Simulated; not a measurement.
We consider fluorite HgF2, described by PBEsol-D3(BJ) (plane waves, PAW).

Run with plane-wave cutoff 520 eV, 10×10×10 k mesh, Fermi–Dirac smearing 0.01 eV, scalar-relativistic PAW data made under PBE.

Cell (relaxed at this level):

```
CELL_PARAMETERS angstrom
      0.00000     2.75499     2.75499
      2.75499     0.00000     2.75499
      2.75499     2.75499     0.00000
ATOMIC_POSITIONS crystal
  Hg 0.00000 0.00000 0.00000
  F  0.25000 0.25000 0.25000
  F  0.75000 0.75000 0.75000
```

**Question.** Give the computed bulk modulus B0, band gap and pressure derivative B′ of the bulk modulus.

**Answer.** 
bulk modulus B0: 106 GPa
band gap: 0.80 eV
pressure derivative B′ of the bulk modulus: 5.1

Spin–orbit coupling is not included.

Computed values are for the static lattice.

Computing time: around 30 core-seconds (rough).
